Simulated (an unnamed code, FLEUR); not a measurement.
A FLEUR input for a self-consistent single point of YbNi4Au (F-43m, 6 atoms in the cell) (DFT, PBEsol, all-electron FLAPW (FLEUR), scalar-relativistic valence):

Input of the input generator:

```
scf YbNi4Au
&input film=f /
2.4368146621 1.4068956011 3.9793016799
-2.4368146621 1.4068956011 3.9793016799
0.0000000000 -2.8137912023 3.9793016799
1.8897261246
1.0 1.0 1.0

6
70 0.2500005000 0.2500005000 0.2500005000
28 0.6250074167 0.6250074167 0.1249797500
28 0.1249797500 0.6250074167 0.6250074167
28 0.6250074167 0.1249797500 0.6250074167
28 0.6250074167 0.6250074167 0.6250074167
79 0.0000005000 0.0000005000 0.0000005000

&comp jspins=1 /
&exco xctyp='PBEs' /
&kpt div1=7 div2=7 div3=7 /
&end /
```

```xml
<?xml version="1.0" encoding="UTF-8" standalone="no"?>
<fleurInput fleurInputVersion="0.39">
   <comment>
      scf YbNi4Au                                                                                         
   </comment>
   <calculationSetup>
      <cutoffs Kmax="3.8" Gmax="13.3" GmaxXC="13.3" numbands="0"/>
      <scfLoop itmax="60" minDistance="0.00001" maxIterBroyd="25" imix="Anderson" alpha="0.05" precondParam="0.0" spinf="2.0"/>
      <coreElectrons ctail="T" frcor="F" kcrel="0" coretail_lmax="0"/>
      <xcFunctional name="PBEs" relativisticCorrections="F"/>
      <magnetism jspins="1"/>
      <soc l_soc="F" theta="0.0" phi="0.0" spav="F"/>
      <expertModes spex="0" secvar="F"/>
      <geometryOptimization l_f="T" forcealpha="1.0" forcemix="BFGS" epsdisp="0.00001" epsforce="0.00001"/>
      <ldaU l_linMix="F" mixParam="0.05" spinf="1.0"/>
   </calculationSetup>
   <cell>
      <bzIntegration valenceElectrons="105.0" mode="gauss" fermiSmearingEnergy="0.00999582">
         <kPointListSelection listName="default-1"/>
         <!-- k-points included here -->
         <xi:include xmlns:xi="http://www.w3.org/2001/XInclude" href="kpts.xml"> </xi:include>
      </bzIntegration>
      <!-- symmetry operations included here -->
      <xi:include xmlns:xi="http://www.w3.org/2001/XInclude" href="sym.xml"> </xi:include>
      <bulkLattice scale="1.0">
         <bravaisMatrix>
            <row-1>    4.6049123277786919     2.6586473719834904     7.5197903421716958</row-1>
            <row-2>   -4.6049123277786919     2.6586473719834904     7.5197903421716958</row-2>
            <row-3>    0.0000000000000000    -5.3172947441559533     7.5197903421716958</row-3>
         </bravaisMatrix>
      </bulkLattice>
   </cell>
   <atomSpecies>
      <species name="Ytterbium (Yb)" element="Yb" atomicNumber="70">
         <mtSphere radius="2.68" gridPoints="925" logIncrement="0.014"/>
         <atomicCutoffs lmax="10" lnonsphr="8"/>
         <electronConfig flipSpins="F">
            <coreConfig>(1s1/2) (2s1/2) (2p1/2) (2p3/2) (3s1/2) (3p1/2) (3p3/2) (4s1/2) (3d3/2) (3d5/2) (4p1/2) (4p3/2) (4d3/2) (4d5/2)</coreConfig>
            <valenceConfig>(5s1/2) (5p1/2) (5p3/2) (6s1/2) (4f5/2) (4f7/2)</valenceConfig>
         </electronConfig>
         <energyParameters s="6" p="6" d="5" f="4"/>
         <lo type="SCLO" l="0" n="5" eDeriv="0"/>
         <lo type="SCLO" l="1" n="5" eDeriv="0"/>
      </species>
      <species name="Nickel (Ni)" element="Ni" atomicNumber="28">
         <mtSphere radius="2.15" gridPoints="741" logIncrement="0.016"/>
         <atomicCutoffs lmax="8" lnonsphr="6"/>
         <electronConfig flipSpins="F">
            <coreConfig>(1s1/2) (2s1/2) (2p1/2) (2p3/2) (3s1/2)</coreConfig>
            <valenceConfig>(3p1/2) (3p3/2) (4s1/2) (3d3/2) (3d5/2)</valenceConfig>
            <stateOccupation state="(3d3/2)" spinUp="1.6" spinDown="1.6"/>
            <stateOccupation state="(3d5/2)" spinUp="2.4" spinDown="2.4"/>
         </electronConfig>
         <energyParameters s="4" p="4" d="3" f="4"/>
         <lo type="SCLO" l="1" n="3" eDeriv="0"/>
      </species>
      <species name="Gold (Au)" element="Au" atomicNumber="79">
         <mtSphere radius="2.68" gridPoints="925" logIncrement="0.015"/>
         <atomicCutoffs lmax="10" lnonsphr="8"/>
         <electronConfig flipSpins="F">
            <coreConfig>(1s1/2) (2s1/2) (2p1/2) (2p3/2) (3s1/2) (3p1/2) (3p3/2) (4s1/2) (3d3/2) (3d5/2) (4p1/2) (4p3/2) (5s1/2) (4d3/2) (4d5/2) (4f5/2) (4f7/2)</coreConfig>
            <valenceConfig>(5p1/2) (5p3/2) (6s1/2) (5d3/2) (5d5/2)</valenceConfig>
            <stateOccupation state="(6s1/2)" spinUp="0.5" spinDown="0.5"/>
         </electronConfig>
         <energyParameters s="6" p="6" d="5" f="5"/>
         <lo type="SCLO" l="1" n="5" eDeriv="0"/>
         <lo type="HELO" l="2" n="6" eDeriv="0"/>
      </species>
   </atomSpecies>
   <atomGroups>
      <atomGroup species="Ytterbium (Yb)">
         <relPos label="                   1">1.000/4.000 1.000/4.000 1.000/4.000</relPos>
         <force calculate="T" relaxXYZ="TTT"/>
      </atomGroup>
      <atomGroup species="Nickel (Ni)">
         <relPos label="                   2">-.3749925833 -.3749925833 .1249797500</relPos>
         <relPos label="                   3">.1249797500 -.3749925833 -.3749925833</relPos>
         <relPos label="                   4">-.3749925833 .1249797500 -.3749925833</relPos>
         <force calculate="T" relaxXYZ="TTT"/>
      </atomGroup>
      <atomGroup species="Nickel (Ni)">
         <relPos label="                   5">-.3749925833 -.3749925833 -.3749925833</relPos>
         <force calculate="T" relaxXYZ="TTT"/>
      </atomGroup>
      <atomGroup species="Gold (Au)">
         <relPos label="                   6">.0000000000 .0000000000 .0000000000</relPos>
         <force calculate="T" relaxXYZ="TTT"/>
      </atomGroup>
   </atomGroups>
   <output dos="F" band="F" slice="F">
      <checks vchk="F" cdinf="F"/>
      <bandDOS minEnergy="-.5*Htr" maxEnergy="0.5*Htr" sigma="0.015" storeEVData="T"/>
      <vacuumDOS vacdos="F" integ="F" star="F" nstars="0" locx1="0.0" locy1="0.0" locx2="0.0" locy2="0.0" nstm="0" tworkf="0.0"/>
      <unfoldingBand unfoldBand="F" supercellX="1" supercellY="1" supercellZ="1"/>
      <plotting iplot="0" polar="F">
         <plot TwoD="T" vec1="  1.0  0.0  0.0" vec2="  0.0  1.0  0.0" vec3="  0.0  0.0  1.0" zero="  0.0  0.0  0.0" file="plot"/>
      </plotting>
      <chargeDensitySlicing numkpt="0" minEigenval="0.0" maxEigenval="0.0" nnne="0" pallst="F"/>
      <specialOutput eonly="F"/>
      <magneticCircularDichroism mcd="F" energyLo="-10.0" energyUp="0.0"/>
   </output>
  <!-- We include the file relax.xml here to enable relaxations (see documentation) -->
  <xi:include xmlns:xi="http://www.w3.org/2001/XInclude" href="relax.xml"> <xi:fallback/> </xi:include>
</fleurInput>
```

Task: Write the same calculation as an input for the unnamed code.

Result: This is the input that was run; spellings and numerical settings could be chosen otherwise.

Unnamed-code input:
```yaml
crystal:
  lattice:
    - [2.436815, 1.406896, 3.979300]
    - [-2.436815, 1.406896, 3.979300]
    - [0.000000, -2.813792, 3.979300]
  atoms:
    - { symbol: Yb, position: [0.250000, 0.250000, 0.250000] }
    - { symbol: Ni, position: [0.625010, 0.625010, 0.124980] }
    - { symbol: Ni, position: [0.124980, 0.625010, 0.625010] }
    - { symbol: Ni, position: [0.625010, 0.124980, 0.625010] }
    - { symbol: Ni, position: [0.625003, 0.625003, 0.625003] }
    - { symbol: Au, position: [0.000000, 0.000000, 0.000000] }
kpoints:
  mp_grid: { grid: [7, 7, 7] }
hamiltonian:
  xc: pbesol
  pseudopotentials: { paw: { folder: ./paw }, kind: paw }
scf:
  occupations: { method: gaussian, width: 0.272 eV }
output:
  forces: true
  eigenvalues: true
  stress: true
```

Basis, cutoffs, solver keys and any potentials are the target program's own. This input uses DFT, PBEsol, plane waves, PAW files made with PBE.

The starting cell comes from a database of computed structures (which also holds hypothetical and non-ambient phases and stackings), without a prior relaxation at this level.
